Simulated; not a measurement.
Consider ZnS in the wurtzite structure (space group P6_3mc, No. 186; a = 3.8451 Å, c = 6.3057 Å). Axes: x lies along a and z along c of the hexagonal cell.

Now apply this change: uniaxial strain ε_zz = +3.20 %, all other strain components held at zero; the atoms relax in the strained cell.

Levels (PAW, earlier PAW set): PBE (420 eV, scalar-relativistic without spin-orbit coupling); PBE+SOC (420 eV, with spin-orbit coupling).

The geometry is relaxed with PBE.

| Property | Result |
|---|---|
| PBE gap character | direct at Γ |
| PBE lowest conduction level above the VBM at special points | Γ 1.84 eV; L 3.39 eV; A 3.45 eV; M 3.79 eV |
| PBE valence-band top at Γ | 0.00, 0.00, -0.22 eV |

With PBE+SOC at the same geometry, the gap character stays direct at Γ; the lowest conduction level above the VBM at special points becomes Γ 1.82 eV; L 3.37 eV; A 3.43 eV; M 3.77 eV (PBE: Γ 1.84 eV; L 3.39 eV; A 3.45 eV; M 3.79 eV); the valence-band top at Γ (three highest Kramers pairs, from the VBM) changes from 0.00, 0.00, -0.22 eV to 0.00, -0.04, -0.24 eV; the hole mass (principal values) is 0.30, 0.30, 1.8 mₑ (at Γ).

Single points use the geometry relaxed with PBE. Differences between runs with and without spin-orbit coupling are approximate. Masses are band curvatures over ±0.01 Å⁻¹ around the edge. No phonon test of stability was made.
